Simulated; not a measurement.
A computed series for Os: response to strain

Consider Os in the hcp (Mg type) structure (space group P6_3/mmc, No. 194; a = 2.7543 Å, c = 4.3474 Å; relaxed with 0.1 eV smearing). Axes: x lies along a and z along c of the hexagonal cell.

Strains are applied to the cell and any free atomic positions relax; under biaxial strain the out-of-plane vector relaxes too; under stress the whole cell relaxes.

Level of theory: PBE, no spin-orbit coupling.

Notes on the quantities. pressure: mean of the normal stresses, compression positive.

```csv
case,pressure,shortest interatomic distance,space group
base,0.0 GPa,2.693 Å,P6_3/mmc (No. 194)
"biaxial strain −0.43 %, plane normal [001], relaxed out of plane",2.4 GPa,2.693 Å,P6_3/mmc (No. 194)
"biaxial strain +0.43 %, plane normal [001], relaxed out of plane",[?],2.693 Å,P6_3/mmc (No. 194)
"biaxial strain +2.97 %, plane normal [001], relaxed out of plane",-13.6 GPa,2.694 Å,P6_3/mmc (No. 194)
isotropic strain −1.52 %,20.4 GPa,2.652 Å,P6_3/mmc (No. 194)
uniaxial strain ε_yy = +0.66 %,-2.5 GPa,2.695 Å,Cmcm (No. 63)
"uniaxial stress, 2 GPa compression along z",–,[?],P6_3/mmc (No. 194)
"uniaxial stress, 1 GPa compression along x",–,2.693 Å,Cmcm (No. 63)
tensor shear ε_xz = −3.95 %,2.4 GPa,2.613 Å,C2/c (No. 15)
tensor shear ε_xy = −3.33 %,[?],2.675 Å,P2_1/m (No. 11)
```

**Question.** Complete the table.

**Answer.** 
- biaxial strain +0.43 %, plane normal [001], relaxed out of plane, pressure: -2.3 GPa
- uniaxial stress, 2 GPa compression along z, shortest interatomic distance: 2.689 Å
- tensor shear ε_xy = −3.33 %, pressure: 1.7 GPa

Beyond what the load breaks, stability against distortions was not tested. The final runs are not spin-polarised.
